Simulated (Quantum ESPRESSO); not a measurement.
A working Quantum ESPRESSO input for Mg6NiMo (Amm2, 8 atoms in the cell) (DFT, PBEsol, plane waves, SSSP 1.1.2 efficiency (PBE) pseudopotentials):

```fortran
&CONTROL
  calculation = 'scf'
  prefix = 'scf'
  outdir = './work'
  pseudo_dir = './'
  tprnfor = .true.
  tstress = .true.
/
&SYSTEM
  ibrav = 0
  nat = 8
  ntyp = 3
  ecutwfc = 60
  ecutrho = 480
  occupations = 'smearing'
  smearing = 'mp'
  degauss = 0.0099958
  nspin = 2
  starting_magnetization(2) = 0.111
  starting_magnetization(3) = 0.143
  input_dft = 'pbesol'
/
&ELECTRONS
  conv_thr = 1.0d-10
  mixing_beta = 0.4
/
ATOMIC_SPECIES
Mg    24.3050  Mg.pbe-n-kjpaw_psl.0.3.0.UPF
Ni    58.6934  ni_pbe_v1.4.uspp.F.UPF
Mo    95.9500  Mo_ONCV_PBE-1.0.oncvpsp.upf
ATOMIC_POSITIONS {crystal}
Mg    0.5000000000    0.6713000000    0.1667400000
Mg    0.5000000000    0.1667400000    0.6713000000
Mg    0.0000000000    0.8394900000    0.3390300000
Mg    0.0000000000    0.3390300000    0.8394900000
Mg    0.0000000000    0.3213400000    0.3213400000
Mg    0.0000000000    0.8246300000    0.8246300000
Ni    0.5000000000    0.1670900000    0.1670900000
Mo    0.5000000000    0.6703700000    0.6703700000
K_POINTS {automatic}
5 4 4  0 0 0
CELL_PARAMETERS {angstrom}
   4.8592730000     0.0000000000     0.0000000000
   0.0000000000     3.0542160000     5.3882730000
   0.0000000000    -3.0542160000     5.3882730000
```

The run converged in 34 iterations: free energy E − TS -9201.2183 eV; Fermi level (on the code's own zero) 5.96 eV; pressure -5.15 GPa; largest force (vector length) 0.188 eV/Å; size of the cell's spin moment 1.71 μB; site moments (μB, in the program's spheres or projections) Mg -0.02, Mg -0.02, Mg -0.01, Mg -0.01, Mg -0.02, Mg -0.01, Ni 0.31, Mo 1.34. Each of these slips is then made, one at a time:

(1)
```diff
-  ecutwfc = 60
-  ecutrho = 480
+  ecutwfc = 30
+  ecutrho = 240
```

(2)
```diff
   input_dft = 'pbesol'
-/
 &ELECTRONS
```

Task: How does each altered input end?

Result: 
(1) An energy in the wrong unit. The run converged in 31 iterations without an error; against the sound input the free energy rises by 274 meV/atom, the pressure goes from -5.15 to -20.07 GPa, the largest force hardly changes (0.188 to 0.187 eV/Å) and the size of the net moment stays at 0.21 μB/atom.

(2) A namelist without its closing slash. The program stopped before any SCF iteration.
```
Error in routine  read_namelists (1):
bad line in namelist &system: "&ELECTRONS" (error could be in the previous line)
```

The starting cell comes from a database of computed structures (which also holds hypothetical and non-ambient phases and stackings), without a prior relaxation at this level. Its lattice was rescaled by a random factor within 2.5 % of one. The magnetic order is the one reached from the typed start; others were not searched systematically. In the base run, with a pressure of about -5 GPa the cell is away from its equilibrium volume at this level.

Left out of this page: 4 runs of the series outside the window shown, repeating another row's setting, or not comparable; 1 run of the series stopped by limits of time or memory.
